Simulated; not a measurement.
Take InP in the zinc blende structure (space group F-43m, No. 216) as the base.

```
CELL_PARAMETERS angstrom
      0.00000     2.97968     2.97968
      2.97968     0.00000     2.97968
      2.97968     2.97968     0.00000
ATOMIC_POSITIONS crystal
  P  0.25000 0.25000 0.25000
  In 0.00000 0.00000 0.00000
```

Cartesian axes are those of the cell as printed.

Level of theory: PBE, no spin-orbit coupling.

Base values:

The volume per atom comes out as 26.46 Å³ and the pressure comes out as 0.00 GPa.

It is then changed as follows: biaxial strain −0.72 %, plane normal [001], relaxed out of plane (Cartesian); in-plane vectors clamped, the third vector and the atoms free.

### Question
Predict the new energy relative to the base, volume per atom and pressure.

### Answer
The energy grows by 0.7 meV/atom; the volume per atom drops by 0.18 Å³, from 26.46 Å³ to 26.28 Å³; the pressure (mean of the normal stresses, compression positive) goes from zero to 0.41 GPa.

Stability against distortions was not tested.
